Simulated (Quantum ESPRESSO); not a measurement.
Density of states of ZrO2 (Pca2_1, 12 atoms in the cell).

```
ZrO2
1.0
    5.39541     0.00000     0.00000
    0.00000     5.18225     0.00000
    0.00000     0.00000     5.20925
Zr O
4 8
Direct
  0.03027   0.73354   0.74906
  0.96973   0.26646   0.24906
  0.46973   0.73354   0.24906
  0.53027   0.26646   0.74906
  0.22988   0.46330   0.50084
  0.77012   0.53670   0.00084
  0.27012   0.46330   0.00084
  0.72988   0.53670   0.50084
  0.36503   0.93264   0.60611
  0.63497   0.06736   0.10611
  0.13497   0.93264   0.10611
  0.86503   0.06736   0.60611
```

Method: PBEsol, PseudoDojo standard norm-conserving (PBESOL) pseudopotentials (plane waves; Quantum ESPRESSO 7.5).

SCF settings: ecutwfc = 85 Ry; occupations = fixed; potentials = {Zr: Zr.upf, O: O.upf}; K_POINTS = automatic 3 3 3 1 1 1; nbnd = 50; conv_thr = 1e-10 Ry. Keys of the DOS step: nscf.calculation = nscf; nscf.verbosity = high; nscf.occupations = tetrahedra_lin; nscf.nbnd = 60; nscf.startingwfc = random; nscf.diago_thr_init = 1e-06; nscf.K_POINTS = automatic 6 6 6 0 0 0; dos.x.fildos = dos.dat; dos.x.Emin = -15 eV; dos.x.Emax = 30 eV; dos.x.DeltaE = 0.1 eV.

The starting cell comes from a database of computed structures (which also holds hypothetical and non-ambient phases and stackings), without a prior relaxation at this level. Its lattice was rescaled by a random factor within 2.5 % of one.

Total DOS (both spins), as means of the tabulated values in each energy bin; the zero is the program's Fermi level, whose place within the gap has no physical meaning here, and the curve is cut to this window:

```
E (eV) | states/eV/cell
    -7.75 | ######### 3.78
    -7.25 | ########################### 11.2
    -6.75 | ######################## 9.90
    -6.25 | ######################## 10.1
    -5.75 | ################# 6.96
    -5.25 | ############################## 12.4
    -4.75 | ########################## 10.8
    -4.25 | ########################### 11.3
    -3.75 | ########################### 11.4
    -3.25 | ############## 5.64
    -2.75 |  0.00
    -2.25 |  0.00
    -1.75 |  0.00
    -1.25 |  0.00
    -0.75 |  0.00
    -0.25 |  0.00
     0.25 |  0.00
     0.75 | ##################### 8.73
     1.25 | ######################## 9.77
     1.75 | ####################### 9.43
```

The gap on the 6 6 6 mesh of the DOS step is 3.59 eV.
